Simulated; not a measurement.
Substrate model: Si(111) 1x1 surface, 6 top atoms, 3 bilayers, bottom bilayer H-capped and fixed, every top atom capped by Br; cell 11.5 x 6.6 Å; about 7 Å thick over the host's atoms, 18 atoms held. Calculation: PBE-D3(BJ) (plane waves to 420 eV, PAW). Sampling: 1x2x1 k points. The slab states were run without spin polarisation. No spin-orbit coupling. Results hold for this slab, coverage and mesh. Each barrier is the saddle point's height over the relaxed start (forward) or the relaxed end (backward) (climbing-image NEB, finished by a saddle search where needed); no vibrational corrections are included. A partial Hessian shows a single imaginary mode at the top, within the atoms moved. The ends were relaxed from one prepared geometry each.

Structure at the top of the path for: BCl3 swaps its Cl for the surface Br.

```
CELL_PARAMETERS angstrom
     11.50074     0.00000     0.00000
      0.00000     6.63995     0.00000
      0.00000     0.00000    28.00000
ATOMIC_POSITIONS crystal
  Si 0.00203 0.00663 0.33893
  Si 0.16602 0.51108 0.33876
  Si 0.16629 0.17625 0.31050
  Si 0.00007 0.67394 0.31088
  Si 0.16579 0.17229 0.22734
  Si 0.99942 0.67127 0.22759
  Si 0.99967 0.33736 0.20009
  Si 0.16726 0.83631 0.20101
  Si 0.00000 0.33333 0.11735
  Si 0.16667 0.83333 0.11735
  Si 0.16667 0.50000 0.08940
  Si 0.00000 0.00000 0.08940
  H  0.16658 0.50035 0.03571
  H  0.99994 0.00035 0.03571
  Br 0.00623 0.01043 0.41860
  Br 0.16219 0.54841 0.41786
  Si 0.33106 0.01366 0.33869
  Si 0.50163 0.50609 0.34685
  Si 0.50281 0.17359 0.31552
  Si 0.33594 0.67191 0.31451
  Si 0.50040 0.16854 0.23056
  Si 0.33386 0.66987 0.22994
  Si 0.33439 0.33618 0.20134
  Si 0.49974 0.83494 0.20149
  Si 0.33333 0.33333 0.11735
  Si 0.50000 0.83333 0.11735
  Si 0.50000 0.50000 0.08940
  Si 0.33333 0.00000 0.08940
  H  0.49991 0.50035 0.03571
  H  0.33327 0.00035 0.03571
  Br 0.29868 0.09421 0.41533
  Br 0.56716 0.32192 0.42618
  Si 0.67345 0.99827 0.33690
  Si 0.83694 0.50165 0.33908
  Si 0.83642 0.17142 0.31014
  Si 0.66657 0.66281 0.31359
  Si 0.83400 0.16881 0.22707
  Si 0.66465 0.66275 0.22924
  Si 0.66580 0.33202 0.20070
  Si 0.83125 0.83324 0.20096
  Si 0.66667 0.33333 0.11735
  Si 0.83333 0.83333 0.11735
  Si 0.83333 0.50000 0.08940
  Si 0.66667 0.00000 0.08940
  H  0.83324 0.50035 0.03571
  H  0.66660 0.00035 0.03571
  Br 0.71595 0.93257 0.41329
  Br 0.85613 0.47792 0.41819
  B  0.50190 0.55052 0.46982
  Cl 0.61443 0.66257 0.50510
  Cl 0.45540 0.71931 0.41600
  Cl 0.37825 0.46833 0.50339
```

```yaml
forward_barrier: 2.34 eV
backward_barrier: 2.27 eV
steps_of_the_saddle_search: 26
Barrier without the D3 term at these geometries: 2.77 eV
cost_of_this_run: roughly 60 core-minutes
```
